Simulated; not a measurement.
A structure of fcc Pb (0 0 1) on 3C silicon carbide (0 0 1) (film strained to the substrate, started from cuts of the bulks and a machine-learned relaxation; slabs C30Si25 and Pb16, which can lie off the formulas) off equilibrium:

```
CELL_PARAMETERS angstrom
      6.92539     0.00000     0.00166
      0.00000     6.92539    -0.00139
     -1.84131     0.91879    22.65777
ATOMIC_POSITIONS crystal
  C  0.73772 0.38501 0.14359
  C  0.33983 0.58303 0.14293
  C  0.54174 0.98198 0.14348
  C  0.13822 0.18404 0.14288
  C  0.93703 0.78575 0.14282
  C  0.61314 0.69465 0.04607
  C  0.21253 0.89581 0.04690
  C  0.41295 0.29152 0.04613
  C  0.01459 0.49730 0.04643
  C  0.81061 0.10051 0.04585
  C  0.79078 0.35879 0.33387
  C  0.38997 0.55974 0.33425
  C  0.59107 0.95902 0.33451
  C  0.19100 0.15908 0.33396
  C  0.99055 0.75900 0.33439
  C  0.66418 0.67159 0.23853
  C  0.26444 0.87159 0.23787
  C  0.46393 0.27139 0.23824
  C  0.06390 0.47244 0.23788
  C  0.86486 0.07154 0.23827
  C  0.84100 0.33048 0.52669
  C  0.43969 0.53536 0.52578
  C  0.64232 0.93105 0.52557
  C  0.24809 0.13722 0.52705
  C  0.04187 0.73289 0.52585
  C  0.71671 0.64525 0.42943
  C  0.31570 0.84774 0.42942
  C  0.51821 0.24841 0.42880
  C  0.11471 0.44372 0.42910
  C  0.91897 0.04801 0.42989
  Si 0.85064 0.57970 0.18993
  Si 0.45172 0.77598 0.18978
  Si 0.65160 0.17758 0.19031
  Si 0.25098 0.37738 0.18957
  Si 0.05133 0.97840 0.18955
  Si 0.92269 0.29458 0.09345
  Si 0.52479 0.48588 0.09232
  Si 0.72529 0.89185 0.09158
  Si 0.32955 0.08753 0.09431
  Si 0.12394 0.69020 0.09386
  Si 0.90288 0.55174 0.38251
  Si 0.50358 0.75261 0.38304
  Si 0.70637 0.15259 0.38256
  Si 0.30380 0.35245 0.38219
  Si 0.10414 0.95302 0.38261
  Si 0.97818 0.26537 0.28589
  Si 0.57687 0.46505 0.28631
  Si 0.77773 0.86525 0.28646
  Si 0.37800 0.06424 0.28618
  Si 0.17711 0.66576 0.28605
  Si 0.03315 0.23869 0.48108
  Si 0.62795 0.44013 0.48020
  Si 0.83056 0.84016 0.47895
  Si 0.43403 0.04349 0.47869
  Si 0.22770 0.63628 0.47828
  Pb 0.14822 0.72448 0.73126
  Pb 0.64945 0.71607 0.72732
  Pb 0.14297 0.21801 0.73142
  Pb 0.65020 0.21602 0.73448
  Pb 0.80677 0.07908 0.59501
  Pb 0.31004 0.85221 0.58802
  Pb 0.88918 0.56236 0.59362
  Pb 0.36417 0.34190 0.59739
  Pb 0.33852 0.71197 0.98075
  Pb 0.82646 0.64450 0.97751
  Pb 0.07403 0.15324 0.98437
  Pb 0.57766 0.19273 0.97539
  Pb 0.92097 0.94264 0.84301
  Pb 0.42520 0.95119 0.83977
  Pb 0.93095 0.44626 0.84075
  Pb 0.42269 0.45800 0.83934
```

Calculation: PBE (plane waves to 420 eV, PAW). Spin–orbit coupling is left out; the runs are not spin-polarised. Its k-point mesh 4×4×1, Fermi–Dirac width 0.05 eV.

Q: What forces act on the atoms (eV/Å, in the order given), and what is the pressure?

A: 
```tsv
atom	Fx	Fy	Fz
C1	-0.037	-0.056	-0.522
C2	-0.037	0.027	-0.746
C3	0.047	0.123	-0.567
C4	0.019	-0.020	-0.697
C5	-0.048	-0.146	-0.593
C6	-0.150	0.010	0.884
C7	-0.220	0.514	1.032
C8	-0.931	0.384	1.161
C9	0.779	-0.701	1.121
C10	0.442	0.062	0.863
C11	0.016	-0.002	0.029
C12	0.013	-0.001	0.041
C13	0.012	-0.031	0.080
C14	-0.023	-0.041	0.030
C15	-0.001	0.002	0.073
C16	0.008	0.020	-0.025
C17	0.012	-0.043	-0.060
C18	-0.016	-0.016	-0.063
C19	0.078	-0.014	-0.064
C20	0.013	-0.036	-0.015
C21	-0.151	-0.207	-0.969
C22	0.360	1.033	-1.161
C23	-0.929	-0.719	-1.234
C24	0.191	-0.329	-0.864
C25	0.559	0.292	-0.915
C26	-0.022	0.036	0.730
C27	0.091	-0.076	0.698
C28	-0.058	0.021	0.523
C29	0.160	-0.077	0.553
C30	-0.183	-0.014	0.574
Si31	-0.081	-0.029	0.398
Si32	0.094	0.078	0.456
Si33	0.077	-0.047	0.331
Si34	0.018	0.019	0.467
Si35	-0.050	0.023	0.469
Si36	-0.148	-0.143	0.296
Si37	0.196	0.272	0.310
Si38	-0.046	-0.090	0.203
Si39	-0.039	-0.205	0.163
Si40	0.061	0.169	0.123
Si41	0.034	-0.060	-0.430
Si42	0.002	0.009	-0.474
Si43	-0.063	0.133	-0.372
Si44	-0.053	-0.028	-0.333
Si45	0.042	0.003	-0.409
Si46	-0.045	0.024	0.054
Si47	0.064	-0.005	-0.002
Si48	-0.011	-0.008	-0.040
Si49	-0.017	0.075	0.008
Si50	0.022	-0.023	0.031
Si51	-0.136	0.117	-0.176
Si52	0.285	-0.146	-0.292
Si53	0.137	-0.151	-0.163
Si54	-0.164	0.139	-0.234
Si55	-0.296	0.103	-0.202
Pb56	-0.056	-0.014	0.092
Pb57	0.053	-0.091	0.241
Pb58	0.069	0.011	-0.079
Pb59	-0.098	0.013	-0.090
Pb60	0.369	0.318	1.679
Pb61	0.060	-0.080	0.792
Pb62	-0.156	0.079	1.347
Pb63	-0.294	-0.348	1.849
Pb64	0.124	-0.339	-1.222
Pb65	-0.242	0.131	-1.820
Pb66	-0.006	0.103	-0.882
Pb67	0.284	-0.031	-1.906
Pb68	-0.005	-0.085	-0.054
Pb69	0.025	0.035	0.045
Pb70	-0.042	0.088	-0.042
Pb71	0.038	-0.013	-0.032
```

Pressure: 2.31 GPa.
